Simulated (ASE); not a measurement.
TiCo (CsCl type), cell Ti27Co27, with the crystal as the starting point [in the run: mean temperature 295 K (target 300 K); density 6.59 g/cm³]; MD at a mean temperature of 295 K and a mean pressure of -0.1 GPa, 4.5 ps sampled (in preparation the cell's shape was held).

**Question.** Estimate the list of vibrational (phonon) peaks (above a quarter of the tallest; of peaks within two resolution widths the taller alone); mean vibrational (phonon) frequency that ASE with the machine-learned potential CHGNet 0.3.0 returns for this input.

**Answer.** 
list of vibrational (phonon) peaks (above a quarter of the tallest; of peaks within two resolution widths the taller alone): 2.3, 3.8, 5.4 THz (resolution 0.5 THz)
mean vibrational (phonon) frequency: 3.7 THz
